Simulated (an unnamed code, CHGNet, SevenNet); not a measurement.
# BaS3 (P-42₁m, No. 113): lattice parameter c by level of theory

No measured value is used here.

| level (code) | value (Å) |
|---|---|
| CHGNet 0.3.0 (CHGNet) | [?] |
| SevenNet-0 (SevenNet) | [?] |
| SevenNet-l3i5 (SevenNet) | 4.289 |
| LDA (unnamed code) | [?] |
| PBE (unnamed code) | 4.214 |
| PBE+SOC (unnamed code) | 4.214 |
| PBEsol (unnamed code) | 4.100 |
| PBEsol+SOC (unnamed code) | 4.100 |
| r²SCAN (unnamed code) | 4.204 |
| HSE06 (unnamed code) | 4.209 |
| PBE0 (unnamed code) | 4.207 |
| Hartree–Fock (unnamed code) | [?] |

Problem. Fill in the missing entries.

Solution. 
- CHGNet 0.3.0 (CHGNet), value (Å): 4.516
- SevenNet-0 (SevenNet), value (Å): 4.314
- LDA (unnamed code), value (Å): 4.042
- Hartree–Fock (unnamed code), value (Å): 4.465

Cutoffs and k meshes differ between the levels. The unnamed code's density-functional and Hartree–Fock values are scalar-relativistic unless marked +SOC, with PAW data made under PBE.

Machine-learned potentials (CHGNet 0.3.0, SevenNet-0, SevenNet-l3i5) are trained on DFT data, which may include these solids.
